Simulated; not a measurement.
Consider the energy of the reaction as written. Reaction: 9 cell B + Y (hcp) → cell A + In (I4/mmm). A negative value means that the right-hand side lies lower.

Cell A: a slab of composition YIn35Se36 built on InSe (P6₃/mmc) (0001), 72 atoms, but stacked unlike that crystal (its two layers point the same way and are only shifted, where the crystal turns every other layer), hexagonal cell of 12.10 Å (126.7 Å²), symmetry P3m1 within 0.02 Å, 13.9 Å thick under 16 Å of vacuum, in-plane vectors held at the crystal's; planes from bottom to top: Se9 | In9 × 2 | Se9 × 2 | In9 | In8 | Y | Se9, its two faces unlike (dipole correction applied), in two parts with no bond between them, 2.9 Å apart at the widest; foreign atoms: Y bound to 3 Se at 2.71 Å; the host is a cell whose start was taken from, or built on, an entry of a structure database, and that this text hasn't matched to a measured one; spin state with PBE: run without spin, k-point mesh 2×2×1.
```
CELL_PARAMETERS angstrom
     12.09520     0.00000     0.00000
     -6.04760    10.47475     0.00000
      0.00000     0.00000    29.38708
ATOMIC_POSITIONS crystal
  In 0.22222 0.11112 0.31074
  In 0.22222 0.11111 0.40587
  Se 0.00008 0.00017 0.26672
  Se 0.99989 0.99977 0.44962
  In 0.11111 0.22222 0.60122
  Y  0.11111 0.22222 0.70736
  Se 0.21951 0.11382 0.54934
  Se 0.23281 0.10052 0.73814
  In 0.22222 0.44444 0.31074
  In 0.22222 0.44445 0.40587
  Se 0.00008 0.33325 0.26672
  Se 0.99989 0.33345 0.44962
  In 0.11315 0.55330 0.59244
  In 0.11068 0.55592 0.68769
  Se 0.21951 0.43902 0.54934
  Se 0.23281 0.46562 0.73814
  In 0.22216 0.77775 0.31053
  In 0.22228 0.77781 0.40563
  Se 0.99999 0.66666 0.26655
  Se 0.99996 0.66665 0.44942
  In 0.11315 0.89318 0.59244
  In 0.11068 0.88810 0.68769
  Se 0.22192 0.77762 0.54994
  Se 0.22126 0.77730 0.73166
  In 0.55559 0.11117 0.31053
  In 0.55553 0.11105 0.40563
  Se 0.33325 0.00009 0.26666
  Se 0.33347 0.99987 0.44955
  In 0.44015 0.22019 0.59244
  In 0.44524 0.22265 0.68769
  Se 0.55571 0.11142 0.54994
  Se 0.55604 0.11208 0.73166
  In 0.55558 0.44446 0.31052
  In 0.55541 0.44437 0.40560
  Se 0.33317 0.33325 0.26672
  Se 0.33356 0.33345 0.44962
  In 0.44015 0.55330 0.59244
  In 0.44524 0.55592 0.68769
  Se 0.55572 0.44453 0.55009
  Se 0.55492 0.44413 0.73240
  In 0.55559 0.77775 0.31053
  In 0.55553 0.77781 0.40563
  Se 0.33325 0.66649 0.26666
  Se 0.33347 0.66693 0.44955
  In 0.44444 0.88889 0.59324
  In 0.44444 0.88889 0.68822
  Se 0.55571 0.77762 0.54994
  Se 0.55604 0.77730 0.73166
  In 0.88890 0.11112 0.31074
  In 0.88889 0.11111 0.40587
  Se 0.66684 0.00009 0.26666
  Se 0.66640 0.99987 0.44955
  In 0.78003 0.22019 0.59244
  In 0.77741 0.22265 0.68769
  Se 0.89431 0.11382 0.54934
  Se 0.86771 0.10052 0.73814
  In 0.88888 0.44446 0.31052
  In 0.88896 0.44437 0.40560
  Se 0.66667 0.33334 0.26655
  Se 0.66669 0.33337 0.44942
  In 0.77778 0.55556 0.59369
  In 0.77778 0.55556 0.68869
  Se 0.88881 0.44453 0.55009
  Se 0.88921 0.44413 0.73240
  In 0.88888 0.77776 0.31052
  In 0.88896 0.77793 0.40560
  Se 0.66667 0.66666 0.26655
  Se 0.66669 0.66665 0.44942
  In 0.78003 0.89318 0.59244
  In 0.77741 0.88810 0.68769
  Se 0.88881 0.77761 0.55009
  Se 0.88921 0.77842 0.73240
```

Cell B: a slab of composition In4Se4 built on InSe (P6₃/mmc) (0001), 8 atoms, stacked as in cell A and so unlike that crystal (layers shifted, not turned), hexagonal cell of 4.03 Å (14.1 Å²), symmetry P3m1 within 0.02 Å, 13.7 Å thick under 16 Å of vacuum, in-plane vectors held at the crystal's; planes from bottom to top: (Se | In | In | Se) × 2, in two parts with no bond between them, 3.0 Å apart at the widest; the host is a cell whose start was taken from, or built on, an entry of a structure database, and that this text hasn't matched to a measured one; spin state with PBE: run without spin, k-point mesh 8×8×1.
```
CELL_PARAMETERS angstrom
      4.03173     0.00000     0.00000
     -2.01587     3.49158     0.00000
      0.00000     0.00000    29.38708
ATOMIC_POSITIONS crystal
  In 0.66667 0.33333 0.31078
  In 0.66667 0.33333 0.40587
  Se 0.00000 0.00000 0.26680
  Se 0.00000 0.00000 0.44972
  In 0.33333 0.66667 0.59412
  In 0.33333 0.66667 0.68921
  Se 0.66667 0.33333 0.55032
  Se 0.66667 0.33333 0.73319
```

Reference: In (I4/mmm), 1 atom in the cell, k-point mesh 24×24×24 on the run's own vectors. Conventional cell: a = b = 3.374 Å, c = 4.582 Å, α = β = γ = 90.00°. This relaxed cell's c/a lies below that of fcc, whereas measured indium's lies above it.

Reference: Y (hcp, P6₃/mmc), 2 atoms in the cell, k-point mesh 24×24×10 on the run's own vectors. Conventional cell: a = b = 3.6007 Å, c = 5.6229 Å, α = β = 90.00°, γ = 120.00°.

Computed with an electronic-structure code (plane waves, PAW), the program's default PAW set, cutoff 420 eV, 500 eV for r2SCAN. The structures are at rest with PBE+D3(BJ), within the held lattices; other levels are single points on them. Neutral cells; Fermi-Dirac smearing of at most 0.10 eV in the solids, energies taken to zero width. The lattices are those relaxed with PBE+D3(BJ), so at other levels the solids can be strained, which adds to the spread. Larger cells are relaxed from a start prepared with the learned potential CHGNet till forces fall under 0.03 eV/Å, which some starts already meet. A dispersion term (D3(BJ), or D4 for r2SCAN) was computed beside these levels and is taken off wherever the name lacks it. No zero-point or thermal terms. No structure search was made; lower ones may exist. The runs are scalar-relativistic, without spin-orbit coupling. Values are for these cell sizes. The cells' k-point meshes differ in density, so the last digit is unsettled. Cell A has symmetry P3m1 within 0.02 Å and got no random move, so less symmetric positions, which may lie lower, weren't tried. Cell B has symmetry P3m1 within 0.02 Å and got no random move, so less symmetric positions, which may lie lower, weren't tried.

### Question
What value does PBE give?

### Answer
-1.32 eV, for 9 cell B + Y (hcp) → cell A + In (I4/mmm).

### Question
What do the other levels give, and how wide is the spread?

### Answer
| Method | value (eV) | less PBE |
|---|---|---|
| PBE+D3(BJ) | -1.32 | 0.00 |
| r2SCAN | -1.50 | -0.18 |
| r2SCAN+D4 | -1.50 | -0.18 |

The levels shown span 0.18 eV, from r2SCAN (-1.50) to PBE (-1.32).

The program is a first-principles code.
